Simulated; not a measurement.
Here is the system:

```
CELL_PARAMETERS angstrom
      4.67912     0.00000     0.00000
     -2.33956     4.05224     0.00000
      0.00000     0.00000     5.59155
ATOMIC_POSITIONS crystal
  Si 0.33333 0.66667 0.96909
  Si 0.66667 0.33333 0.46909
  Se 0.33333 0.66667 0.40571
  Se 0.66667 0.33333 0.90571
```

No spin polarisation.

Level of theory: r2SCAN, no spin-orbit coupling, earlier PAW set. Settings: 12×12×9 k-points, 0.05 eV Fermi–Dirac smearing.

Problem. What smallest direct gap does the calculation give?

Solution. 1.12 eV.

Problem. What space group does the calculation give?

Solution. P6_3mc (No. 186).

Stability against distortions was not tested. The cell was made from CdSe by this change: Cd → Si; the result is a hypothetical phase, not in the database extracts checked. SiSe changed shape or symmetry markedly on relaxing and may have left the parent's structure type. The zero or small gap of SiSe can change with the level of theory.
